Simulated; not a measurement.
Gap of an H-capped wurtzite BeO nanowire along [0001], 12 atoms a period besides the caps at several levels, all on one geometry.

Levels: PBE (plane waves to 420 eV, PAW); r2SCAN (plane waves to 500 eV, PAW); HSE06. Unmarked values and the geometry are of the first. Mesh 1×1×8. No spin polarisation. Isolated but for its images some 11 Å away. An idealised model, cut from the bulk lattice. Symmetry and one short period hold its shape; lower forms weren't sought. HSE06 ran on a 1×1×4 mesh and at PBE's edge points.

```
level   gap (eV)
------  --------
PBE         6.38
r2SCAN      7.10
HSE06          …
```

Q: Some entries are withheld; supply them.

A: 
- HSE06, gap (eV): 7.77
